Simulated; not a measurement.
SrTiO3 in the cubic perovskite type, held in plane at the (001) lattices named and relaxed along the normal at PBE; tensile side. The five-atom cells keep their symmetry (P4/mmm under strain), so the polar shifts and octahedral tilts that real strained films can take, and their effect on the gap, are left out. Left out are strains over 5 %, unequal in-plane strains and gaps under 0.1 eV.

Methods: PBE (plane waves to 420 eV, PAW); HSE06 with spin-orbit coupling (plane waves to 420 eV, PAW). Geometries and values that name no level are of the first. Values not marked SOC have no spin–orbit coupling; the runs are not spin-polarised; PBE gaps are too small against experiment. HSE06 ran on meshes of its own (4×4×4, 4×4×5); its edges and gaps are taken over the mesh and over extra points off it, mostly where PBE has its edges.

| in-plane lattice of | in-plane strain (%) | HSE06+SOC gap (eV) |
|---|---|---|
| BaTiO3 -2 % | 0.06000 | 3.24 |
| BaTiO3 -1 % | 1.080 | 3.19 |
| SrTiO3 +2 % | 2.000 | 3.15 |
| BaTiO3 | 2.100 | 3.14 |
| KTaO3 | 2.240 | withheld |
| SrHfO3 -3 % | 2.270 | 3.14 |
| BaTiO3 +1 % | 3.120 | 3.11 |
| SrHfO3 -1 % | 4.380 | 3.06 |

Q: Fit y = a + b x to the rows shown by least squares, with x the second column and y the third, and predict the withheld row.

A: The fit gives a = 3.235 and b = -0.0411, with a root-mean-square miss of 0.005 on the rows shown. At x = 2.240 it predicts 3.14; the run gives 3.14, a miss of 0.00.
